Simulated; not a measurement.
# A computed series for TiC: response to strain

Base system: TiC in the rock salt structure (space group Fm-3m, No. 225; a = 4.293 Å; relaxed with 0.1 eV smearing).

Strains are applied to the cell and any free atomic positions relax.

Level of theory: PBEsol/PAW, no spin-orbit coupling.

Candidates:
(a) isotropic strain −2.00 %
(b) isotropic strain +3.00 %
(c) isotropic strain −1.00 %
(d) isotropic strain −1.50 %
(e) isotropic strain +2.50 %

Notes on the quantities. energy relative to the base: free energy F.

**Question.** Order them by energy relative to the base, lowest first.

**Answer.** (c) isotropic strain −1.00 % (+7.7 meV/atom), (d) isotropic strain −1.50 % (+17 meV/atom), (a) isotropic strain −2.00 % (+32 meV/atom), (e) isotropic strain +2.50 % (+43 meV/atom), (b) isotropic strain +3.00 % (+61 meV/atom)

Whether these cells are dynamically stable was not tested. All final runs are without spin polarisation.
